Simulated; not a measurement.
BAs: point defects

The reference is a 24-atom supercell of BAs in the zinc blende structure (space group F-43m, No. 216; a = 4.7679 Å) at its relaxed geometry.

One neutral defect a cell, atoms relaxed at fixed cell.

The values are results of PBEsol (plane waves to 420 eV, PAW, spin-orbit coupling left out), not measurements.

```csv
change,pressure,largest displacement of a host atom from its site in the perfect cell,total moment of the cell
perfect supercell,0.0 GPa,–,–
"Ru on a B site, symmetric start",6.1 GPa,0.20 Å,0.2 μB
"B vacancy, symmetric start",-0.8 GPa,0.05 Å,0.0 μB
"As interstitial (started 1.95 Å from the nearest host atom), symmetric start",11.9 GPa,0.35 Å,0.0 μB
B interstitial (started 2.06 Å from the nearest host atom),3.4 GPa,0.14 Å,0.1 μB
H interstitial (started 2.06 Å from the nearest host atom),1.2 GPa,0.02 Å,1.0 μB
```

The magnetic state is the one reached from the starting moments; the real material's order can differ, and small cells can't hold many antiferromagnetic ones. In so small a cell the defect repeats every few ångströms: this is an ordered compound, not a dilute defect. The mesh was chosen for an insulator and is coarse for the gapless cases. These are all the defects but the H interstitial: an odd number of electrons with almost no moment means partly filled bands, so their small moments needn't be those of isolated defects. Defects with a symmetric start kept the site's symmetry and may sit on a saddle; the others started slightly shaken. Seeded moments were not kept for Ru on a B site, B vacancy, As interstitial (started 1.95 Å from the nearest host atom) and B interstitial (started 2.06 Å from the nearest host atom).

The program is a code for electronic structure.
